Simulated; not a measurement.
**Short convergence ladders for C (P6_3/mmc, 4 atoms in the cell)**

```
C
1.0
    1.23369    -2.13681     0.00000
    1.23369     2.13681     0.00000
    0.00000     0.00000     6.73013
C
4
Cartesian
  0.00000   0.00000   1.68253
  0.00000   0.00000   5.04760
  1.23369   0.71227   1.68253
  1.23369  -0.71227   5.04760
```

Base method: PBEsol, default PAW files made with PBE (plane waves).

Base settings: basis.ecutwfc = 420 eV; kpoints.mp_grid.grid = 15 15 5; hamiltonian.xc = pbesol; hamiltonian.pseudopotentials = {kind: paw} (the program's default PAW files); scf.occupations.method = gaussian; scf.occupations.width = 0.1 eV.

**Zone-centre phonons against the cutoff**

In this ladder: phonons.method = dfpt.

The mesh stays at the base's, so the ladder's end is converged at best in this setting alone.

Frequencies are those of the unrelaxed cell, without the LO-TO term of polar crystals.

Only quantities that move along the ladder and can be compared are tabulated.

```tsv
basis.ecutwfc	highest zone-centre frequency (cm⁻¹)	lowest optical frequency (cm⁻¹)
210 eV	1437.5	50.3
250 eV	1554.4	31.0
295 eV	1570.8	23.7
355 eV	1555.1	35.9
420 eV	1548.0	32.2
505 eV	1547.3	32.9
630 eV	1547.3	32.9
```

Coarsest basis.ecutwfc that holds the highest zone-centre frequency within 10 cm⁻¹ of the last step, with all finer ones: 355 eV; the step before is off by 23 cm⁻¹.

Coarsest basis.ecutwfc that holds the lowest optical frequency within 2 cm⁻¹ of the last step, with all finer ones: 420 eV; the step before is off by 3.0 cm⁻¹.

**The q mesh of the phonons**

In this ladder: kpoints.mp_grid.grid = 12 12 6; phonons.method = dfpt.

Only quantities that move along the ladder and can be compared are tabulated.

Thermal sums run over frequencies interpolated from this q mesh.

| phonons.qmesh | zero-point energy (meV/atom) | vibrational free energy at 300 K (meV/atom) |
|---|---|---|
| 1 1 1 | 162.04 | 156.95 |
| 2 2 2 | 170.91 | 165.41 |
| 3 3 3 | 169.28 | 161.95 |

Coarsest phonons.qmesh that holds the vibrational free energy at 300 K within 2 meV/atom: not settled: the last two steps still differ by 3.5 meV/atom, over half the tolerance, so the ladder does not show it.

Coarsest phonons.qmesh that holds the zero-point energy within 1 meV/atom: not settled: the last two steps still differ by 1.6 meV/atom, over half the tolerance, so the ladder does not show it.

On the base run: the starting cell has typed, rounded lattice constants, without a prior relaxation at this level. Its lattice was rescaled by up to half a per cent.

Keys are those of the program.
